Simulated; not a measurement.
The parent structure is TlInTe2 (space group I4/mcm, No. 140; a = 8.4029 Å, c = 7.1326 Å).

Structures relaxed with PBEsol, PAW, 420 eV (no spin-orbit coupling).

Base:

Simulated powder pattern, Cu Kα, λ = 1.54184 Å (kinematic, ideal powder, no thermal factors, no anomalous dispersion; the 10 strongest lines at most, above 2 %, up to 2θ = 90°):

| 2θ (°) | I/Imax (%) | hkl |
|---|---|---|
| 21.15 | 14 | (200) |
| 26.82 | 40 | (211) |
| 30.08 | 50 | (220) |
| 32.94 | 100 | (202) |
| 46.33 | 16 | (411) |
| 48.45 | 16 | (420) |
| 50.42 | 15 | (402) |
| 55.26 | 18 | (422) |
| 60.56 | 14 | (224) |
| 76.52 | 15 | (622) |

After one change:

Simulated powder pattern, Cu Kα, λ = 1.54184 Å (kinematic, ideal powder, no thermal factors, no anomalous dispersion; the 10 strongest lines at most, above 2 %, up to 2θ = 90°):

```json
[
 {"2θ (°)": "20.78", "I/Imax (%)": "16"},
 {"2θ (°)": "26.40", "I/Imax (%)": "43"},
 {"2θ (°)": "29.56", "I/Imax (%)": "50"},
 {"2θ (°)": "32.52", "I/Imax (%)": "100"},
 {"2θ (°)": "33.14", "I/Imax (%)": "14"},
 {"2θ (°)": "45.53", "I/Imax (%)": "16"},
 {"2θ (°)": "47.57", "I/Imax (%)": "18"},
 {"2θ (°)": "49.61", "I/Imax (%)": "17"},
 {"2θ (°)": "54.35", "I/Imax (%)": "18"},
 {"2θ (°)": "75.07", "I/Imax (%)": "16"}
]
```

Name the change that was made.
(A) pressure 5 GPa
(B) pressure 7.5 GPa
(C) pressure 3 GPa
(D) pressure −1 GPa

D, pressure −1 GPa. Its volume per atom is 32.87 Å³ against 31.48 Å³, and its space group is I4/mcm (No. 140).

The mesh was chosen for an insulator and is coarse for the gapless case. Load acts through the strain it causes; cell and atoms are relaxed under it. Stability against distortions was not tested. Competing high-pressure phases were not computed. The final runs are not spin-polarised.
